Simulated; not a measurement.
Start of a relaxation of Si/Si0.75Ge0.25 zinc blende (001) superlattice on Ge (the alloy is one fixed pattern in a 16-atom cell, repeated, and so ordered):

```yaml
crystal:
  lattice:
    - [8.15530, 0.00000, 0.00000]
    - [0.00000, 8.15530, 0.00000]
    - [0.00000, 0.00000, 31.91985]
  atoms:
    - { symbol: Si, position: [0.00000, 0.00000, 0.00000] }
    - { symbol: Si, position: [0.00000, 0.50000, 0.00000] }
    - { symbol: Si, position: [0.50000, 0.00000, 0.00000] }
    - { symbol: Si, position: [0.50000, 0.50000, 0.00000] }
    - { symbol: Si, position: [0.25000, 0.00000, 0.04118] }
    - { symbol: Si, position: [0.25000, 0.50000, 0.04118] }
    - { symbol: Si, position: [0.75000, 0.00000, 0.04118] }
    - { symbol: Si, position: [0.75000, 0.50000, 0.04118] }
    - { symbol: Si, position: [0.25000, 0.25000, 0.08237] }
    - { symbol: Si, position: [0.25000, 0.75000, 0.08237] }
    - { symbol: Si, position: [0.75000, 0.25000, 0.08237] }
    - { symbol: Si, position: [0.75000, 0.75000, 0.08237] }
    - { symbol: Si, position: [0.00000, 0.25000, 0.12355] }
    - { symbol: Si, position: [0.00000, 0.75000, 0.12355] }
    - { symbol: Si, position: [0.50000, 0.25000, 0.12355] }
    - { symbol: Si, position: [0.50000, 0.75000, 0.12355] }
    - { symbol: Si, position: [0.00000, 0.00000, 0.16474] }
    - { symbol: Si, position: [0.00000, 0.50000, 0.16474] }
    - { symbol: Si, position: [0.50000, 0.00000, 0.16474] }
    - { symbol: Si, position: [0.50000, 0.50000, 0.16474] }
    - { symbol: Si, position: [0.25000, 0.00000, 0.20592] }
    - { symbol: Si, position: [0.25000, 0.50000, 0.20592] }
    - { symbol: Si, position: [0.75000, 0.00000, 0.20592] }
    - { symbol: Si, position: [0.75000, 0.50000, 0.20592] }
    - { symbol: Si, position: [0.25000, 0.25000, 0.24711] }
    - { symbol: Si, position: [0.25000, 0.75000, 0.24711] }
    - { symbol: Si, position: [0.75000, 0.25000, 0.24711] }
    - { symbol: Si, position: [0.75000, 0.75000, 0.24711] }
    - { symbol: Si, position: [0.00000, 0.25000, 0.28829] }
    - { symbol: Si, position: [0.00000, 0.75000, 0.28829] }
    - { symbol: Si, position: [0.50000, 0.25000, 0.28829] }
    - { symbol: Si, position: [0.50000, 0.75000, 0.28829] }
    - { symbol: Si, position: [0.00000, 0.00000, 0.32948] }
    - { symbol: Si, position: [0.00000, 0.50000, 0.32948] }
    - { symbol: Si, position: [0.50000, 0.00000, 0.32948] }
    - { symbol: Si, position: [0.50000, 0.50000, 0.32948] }
    - { symbol: Si, position: [0.25000, 0.00000, 0.37066] }
    - { symbol: Si, position: [0.25000, 0.50000, 0.37066] }
    - { symbol: Si, position: [0.75000, 0.00000, 0.37066] }
    - { symbol: Si, position: [0.75000, 0.50000, 0.37066] }
    - { symbol: Si, position: [0.25000, 0.25000, 0.41185] }
    - { symbol: Si, position: [0.25000, 0.75000, 0.41185] }
    - { symbol: Si, position: [0.75000, 0.25000, 0.41185] }
    - { symbol: Si, position: [0.75000, 0.75000, 0.41185] }
    - { symbol: Si, position: [0.00000, 0.25000, 0.45303] }
    - { symbol: Si, position: [0.00000, 0.75000, 0.45303] }
    - { symbol: Si, position: [0.50000, 0.25000, 0.45303] }
    - { symbol: Si, position: [0.50000, 0.75000, 0.45303] }
    - { symbol: Si, position: [0.00000, 0.00000, 0.49422] }
    - { symbol: Si, position: [0.00000, 0.50000, 0.49422] }
    - { symbol: Si, position: [0.50000, 0.00000, 0.49422] }
    - { symbol: Si, position: [0.50000, 0.50000, 0.49422] }
    - { symbol: Ge, position: [0.25000, 0.00000, 0.53637] }
    - { symbol: Si, position: [0.25000, 0.50000, 0.53637] }
    - { symbol: Si, position: [0.75000, 0.00000, 0.53637] }
    - { symbol: Ge, position: [0.75000, 0.50000, 0.53637] }
    - { symbol: Si, position: [0.25000, 0.25000, 0.57851] }
    - { symbol: Si, position: [0.25000, 0.75000, 0.57851] }
    - { symbol: Si, position: [0.75000, 0.25000, 0.57851] }
    - { symbol: Ge, position: [0.75000, 0.75000, 0.57851] }
    - { symbol: Ge, position: [0.00000, 0.25000, 0.62066] }
    - { symbol: Si, position: [0.00000, 0.75000, 0.62066] }
    - { symbol: Si, position: [0.50000, 0.25000, 0.62066] }
    - { symbol: Si, position: [0.50000, 0.75000, 0.62066] }
    - { symbol: Si, position: [0.00000, 0.00000, 0.66281] }
    - { symbol: Si, position: [0.00000, 0.50000, 0.66281] }
    - { symbol: Si, position: [0.50000, 0.00000, 0.66281] }
    - { symbol: Si, position: [0.50000, 0.50000, 0.66281] }
    - { symbol: Ge, position: [0.25000, 0.00000, 0.70496] }
    - { symbol: Si, position: [0.25000, 0.50000, 0.70496] }
    - { symbol: Si, position: [0.75000, 0.00000, 0.70496] }
    - { symbol: Ge, position: [0.75000, 0.50000, 0.70496] }
    - { symbol: Si, position: [0.25000, 0.25000, 0.74711] }
    - { symbol: Si, position: [0.25000, 0.75000, 0.74711] }
    - { symbol: Si, position: [0.75000, 0.25000, 0.74711] }
    - { symbol: Ge, position: [0.75000, 0.75000, 0.74711] }
    - { symbol: Ge, position: [0.00000, 0.25000, 0.78926] }
    - { symbol: Si, position: [0.00000, 0.75000, 0.78926] }
    - { symbol: Si, position: [0.50000, 0.25000, 0.78926] }
    - { symbol: Si, position: [0.50000, 0.75000, 0.78926] }
    - { symbol: Si, position: [0.00000, 0.00000, 0.83141] }
    - { symbol: Si, position: [0.00000, 0.50000, 0.83141] }
    - { symbol: Si, position: [0.50000, 0.00000, 0.83141] }
    - { symbol: Si, position: [0.50000, 0.50000, 0.83141] }
    - { symbol: Ge, position: [0.25000, 0.00000, 0.87355] }
    - { symbol: Si, position: [0.25000, 0.50000, 0.87355] }
    - { symbol: Si, position: [0.75000, 0.00000, 0.87355] }
    - { symbol: Ge, position: [0.75000, 0.50000, 0.87355] }
    - { symbol: Si, position: [0.25000, 0.25000, 0.91570] }
    - { symbol: Si, position: [0.25000, 0.75000, 0.91570] }
    - { symbol: Si, position: [0.75000, 0.25000, 0.91570] }
    - { symbol: Ge, position: [0.75000, 0.75000, 0.91570] }
    - { symbol: Ge, position: [0.00000, 0.25000, 0.95785] }
    - { symbol: Si, position: [0.00000, 0.75000, 0.95785] }
    - { symbol: Si, position: [0.50000, 0.25000, 0.95785] }
    - { symbol: Si, position: [0.50000, 0.75000, 0.95785] }
```

All values below come from PBE (plane waves to 420 eV, PAW). Scalar-relativistic, without spin–orbit coupling. Its k-point mesh 4×4×1, Fermi–Dirac width 0.01 eV.

Held fixed: cell quantities a, b, angles; free forces relaxed under 0.025 eV/Å.

What does it relax into, and how much energy is released?

The energy falls by 0.310 eV, and the end has space group P1.

```yaml
crystal:
  lattice:
    - [8.15530, 0.00000, 0.00000]
    - [0.00000, 8.15530, 0.00000]
    - [0.00000, 0.00000, 31.78589]
  atoms:
    - { symbol: Si, position: [0.00141, 0.99666, 0.00019] }
    - { symbol: Si, position: [0.99990, 0.50303, 0.00019] }
    - { symbol: Si, position: [0.49866, 0.00050, 0.99951] }
    - { symbol: Si, position: [0.50019, 0.49919, 0.99951] }
    - { symbol: Si, position: [0.25053, 0.00006, 0.04135] }
    - { symbol: Si, position: [0.25053, 0.49975, 0.04102] }
    - { symbol: Si, position: [0.74955, 0.99928, 0.04071] }
    - { symbol: Si, position: [0.74955, 0.50050, 0.04103] }
    - { symbol: Si, position: [0.25001, 0.25014, 0.08237] }
    - { symbol: Si, position: [0.25076, 0.74969, 0.08231] }
    - { symbol: Si, position: [0.75004, 0.24967, 0.08200] }
    - { symbol: Si, position: [0.74930, 0.75012, 0.08227] }
    - { symbol: Si, position: [0.99975, 0.24995, 0.12338] }
    - { symbol: Si, position: [0.99998, 0.74995, 0.12330] }
    - { symbol: Si, position: [0.50029, 0.24995, 0.12341] }
    - { symbol: Si, position: [0.50007, 0.74995, 0.12365] }
    - { symbol: Si, position: [0.99995, 0.99992, 0.16456] }
    - { symbol: Si, position: [0.99987, 0.50000, 0.16457] }
    - { symbol: Si, position: [0.50007, 0.00014, 0.16468] }
    - { symbol: Si, position: [0.50016, 0.49978, 0.16468] }
    - { symbol: Si, position: [0.24993, 0.00007, 0.20579] }
    - { symbol: Si, position: [0.24993, 0.49992, 0.20579] }
    - { symbol: Si, position: [0.75009, 0.00004, 0.20582] }
    - { symbol: Si, position: [0.75009, 0.49996, 0.20582] }
    - { symbol: Si, position: [0.24994, 0.24996, 0.24701] }
    - { symbol: Si, position: [0.24998, 0.75004, 0.24697] }
    - { symbol: Si, position: [0.75006, 0.25005, 0.24701] }
    - { symbol: Si, position: [0.75002, 0.74996, 0.24697] }
    - { symbol: Si, position: [0.99998, 0.25005, 0.28818] }
    - { symbol: Si, position: [0.99993, 0.75004, 0.28815] }
    - { symbol: Si, position: [0.50002, 0.25005, 0.28819] }
    - { symbol: Si, position: [0.50007, 0.75004, 0.28815] }
    - { symbol: Si, position: [0.99968, 0.00001, 0.32934] }
    - { symbol: Si, position: [0.00013, 0.50009, 0.32934] }
    - { symbol: Si, position: [0.50029, 0.99997, 0.32938] }
    - { symbol: Si, position: [0.49985, 0.50013, 0.32938] }
    - { symbol: Si, position: [0.24988, 0.99991, 0.37033] }
    - { symbol: Si, position: [0.24989, 0.50028, 0.37065] }
    - { symbol: Si, position: [0.75009, 0.00014, 0.37077] }
    - { symbol: Si, position: [0.75009, 0.50006, 0.37045] }
    - { symbol: Si, position: [0.24993, 0.24935, 0.41153] }
    - { symbol: Si, position: [0.24971, 0.75086, 0.41178] }
    - { symbol: Si, position: [0.75003, 0.25086, 0.41190] }
    - { symbol: Si, position: [0.75025, 0.74936, 0.41181] }
    - { symbol: Si, position: [0.00074, 0.25015, 0.45295] }
    - { symbol: Si, position: [0.99997, 0.75016, 0.45322] }
    - { symbol: Si, position: [0.49921, 0.25016, 0.45290] }
    - { symbol: Si, position: [0.49998, 0.75016, 0.45286] }
    - { symbol: Si, position: [0.99658, 0.00077, 0.49426] }
    - { symbol: Si, position: [0.00440, 0.49958, 0.49426] }
    - { symbol: Si, position: [0.50330, 0.00002, 0.49394] }
    - { symbol: Si, position: [0.49557, 0.50033, 0.49394] }
    - { symbol: Ge, position: [0.25056, 0.99939, 0.53642] }
    - { symbol: Si, position: [0.25062, 0.50079, 0.53676] }
    - { symbol: Si, position: [0.74930, 0.00333, 0.53607] }
    - { symbol: Ge, position: [0.74937, 0.49677, 0.53570] }
    - { symbol: Si, position: [0.25369, 0.25291, 0.57827] }
    - { symbol: Si, position: [0.24981, 0.74725, 0.57941] }
    - { symbol: Si, position: [0.74621, 0.24728, 0.57861] }
    - { symbol: Ge, position: [0.75022, 0.75302, 0.57940] }
    - { symbol: Ge, position: [0.00089, 0.25005, 0.62062] }
    - { symbol: Si, position: [0.00380, 0.75004, 0.62179] }
    - { symbol: Si, position: [0.49904, 0.25005, 0.62053] }
    - { symbol: Si, position: [0.49624, 0.75005, 0.62134] }
    - { symbol: Si, position: [0.99805, 0.99751, 0.66324] }
    - { symbol: Si, position: [0.00442, 0.50259, 0.66325] }
    - { symbol: Si, position: [0.50179, 0.00036, 0.66210] }
    - { symbol: Si, position: [0.49562, 0.49975, 0.66211] }
    - { symbol: Ge, position: [0.25114, 0.99944, 0.70534] }
    - { symbol: Si, position: [0.25127, 0.50065, 0.70533] }
    - { symbol: Si, position: [0.74870, 0.00248, 0.70428] }
    - { symbol: Ge, position: [0.74884, 0.49733, 0.70426] }
    - { symbol: Si, position: [0.25376, 0.25314, 0.74697] }
    - { symbol: Si, position: [0.25062, 0.74690, 0.74808] }
    - { symbol: Si, position: [0.74619, 0.24683, 0.74690] }
    - { symbol: Ge, position: [0.74940, 0.75320, 0.74805] }
    - { symbol: Ge, position: [0.00064, 0.24995, 0.78912] }
    - { symbol: Si, position: [0.00385, 0.74992, 0.79025] }
    - { symbol: Si, position: [0.49934, 0.24995, 0.78906] }
    - { symbol: Si, position: [0.49620, 0.74992, 0.79017] }
    - { symbol: Si, position: [0.99837, 0.99739, 0.83177] }
    - { symbol: Si, position: [0.00412, 0.50249, 0.83179] }
    - { symbol: Si, position: [0.50155, 0.00053, 0.83072] }
    - { symbol: Si, position: [0.49598, 0.49936, 0.83074] }
    - { symbol: Ge, position: [0.25121, 0.99966, 0.87414] }
    - { symbol: Si, position: [0.25132, 0.50027, 0.87379] }
    - { symbol: Si, position: [0.74872, 0.00236, 0.87263] }
    - { symbol: Ge, position: [0.74884, 0.49726, 0.87298] }
    - { symbol: Si, position: [0.25374, 0.25381, 0.91579] }
    - { symbol: Si, position: [0.25092, 0.74604, 0.91660] }
    - { symbol: Si, position: [0.74622, 0.24594, 0.91534] }
    - { symbol: Ge, position: [0.74916, 0.75393, 0.91653] }
    - { symbol: Ge, position: [0.99978, 0.24985, 0.95770] }
    - { symbol: Si, position: [0.00381, 0.74981, 0.95850] }
    - { symbol: Si, position: [0.50018, 0.24985, 0.95769] }
    - { symbol: Si, position: [0.49630, 0.74982, 0.95880] }
```
